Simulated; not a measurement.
**O on the 1x1 (10-10) surface of wurtzite AlN (cut with top plane Al + N), one in a 1x1 cell, started at the site 'hollow Al-Al-N-N'**

Host crystal: wurtzite AlN, with a band gap (PBE, scalar-relativistic without spin-orbit coupling).

The numbers are results of PBE (plane waves to 420 eV, PAW), not measurements.

Set-up: 17 atoms, 8.9 Å thick at the start under the adsorbate (thin: gaps and levels are the slab's own); mesh 6x4x1; 0.01 eV smearing; dipole correction on; 8 atoms held, the rest relaxed; no symmetry held; spin-polarised, no spin-orbit, no U, no dispersion correction. The starting moment vanished. At the end it is bonded to Al + N. In PBE it is, or lies within 0.03 eV of, the lowest of the starts that converged.

energy of the end state, in which the adsorbate paired with a surface N atom, against ½ O2(g): -0.67 eV
gap of the slab on its k-mesh: 1.42 eV
highest filled level below the top vacuum level: 6.57 eV
change of the step from the bottom to the top vacuum level, against the clean slab: 2.29 eV
energy released by relaxation: 3.06 eV
height of the binding atom over the mean of the host atoms within 0.3 Å of the top one: 1.327 Å
magnetic moment of the cell: 0.00 μB
largest move of a host atom: 0.24 Å
note: in the relaxation the adsorbate left its starting site by 1.4 Å
cost: around 16 core-minutes (rough)

A negative adsorption energy means that the adsorbate is more stable on the surface than in its reference.
